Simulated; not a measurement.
The reference is ZnO in the wurtzite structure (space group P6_3mc, No. 186; a = 3.2799 Å, c = 5.2941 Å). Axes: x lies along a and z along c of the hexagonal cell.

Calculations: PBE (plane waves to 420 eV, PAW, no spin-orbit coupling), earlier PAW set.

One thing is altered: a free-standing slab of 3 layers (12 atoms, 4 a layer) is cut normal to the y axis, with 15 Å of vacuum and the in-plane cell held at bulk.

Task: What does the calculation give for the excess energy per area of both faces after the change?

Result: The excess energy per area of both faces (slab less bulk energy over the cell's area: twice a surface energy) comes out as 1.67 J/m².

Task: What does the calculation give for the change of the spacing d23 from its bulk value of 1.894 Å after the change?

Result: The change of the spacing d23 from its bulk value of 1.894 Å comes out as +5.2 %.

Slab and bulk use different k-meshes, which limits the precision of the excess energy. Whether these cells are dynamically stable was not tested.

The program is an electronic-structure code.
